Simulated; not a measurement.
**InAs (zinc blende type) under epitaxial strain on (001)**

In-plane vectors held, the normal and the atoms relaxed at PBE; strains carry about 0.1 % of mesh error. Materials are held in the type named, stable or not.

Levels used, each named beside its values: PBE (plane waves to 420 eV, PAW); r2SCAN (plane waves to 500 eV, PAW); PBE with spin-orbit coupling (plane waves to 420 eV, PAW); HSE06 (plane waves to 420 eV, PAW); HSE06 with spin-orbit coupling (plane waves to 420 eV, PAW). Geometries and values that name no level are of the first. Values not marked SOC have no spin–orbit coupling; PBE gaps are too small against experiment. HSE06 ran on meshes of its own (5×5×3, 4×4×3); its edges and gaps are taken over the mesh and over extra points off it, mostly where PBE has its edges.

| in-plane lattice of | strain a1 (%) | strain a2 (%) | strain along the normal (%) | PBE gap (eV) | HSE06 gap (eV) | HSE06+SOC gap (eV) |
|---|---|---|---|---|---|---|
| AlAs -3 % | -10.18 | -10.18 | +10.31 | 0.00 | 0.00 | 0.12 |
| GaAs -3 % | -9.89 | -9.89 | +10.02 | 0.00 | 0.00 | 0.12 |
| GaAs +1 % | -6.17 | -6.17 | +6.31 | 0.00 | 0.16 | 0.06 |
| GaAs +3 % | -4.32 | -4.32 | +4.42 | 0.00 | 0.18 | 0.08 |
| InP | -3.66 | -3.66 | +3.74 | 0.00 | 0.18 | 0.08 |
| GaSb -3 % | -2.45 | -2.45 | +2.50 | 0.00 | 0.18 | 0.07 |
| InAs -2 % | -1.94 | -1.94 | +1.98 | 0.00 | 0.17 | 0.06 |
| InAs -1 % | -0.94 | -0.94 | +0.94 | 0.00 | 0.16 | 0.04 |
| InP +3 % | -0.77 | -0.77 | +0.77 | 0.00 | 0.15 | 0.03 |
| AlSb | +0.66 | +0.66 | -0.79 | 0.00 | – | – |
| AlSb +1 % | +1.66 | +1.66 | -1.86 | 0.00 | – | – |
| InAs +2 % | +2.07 | +2.07 | -2.30 | 0.00 | 0.02 | 0.05 |
| GaSb +2 % | +2.58 | +2.58 | -2.85 | 0.00 | 0.03 | – |
| InAs +3 % | +3.07 | +3.07 | -3.39 | 0.00 | 0.04 | – |
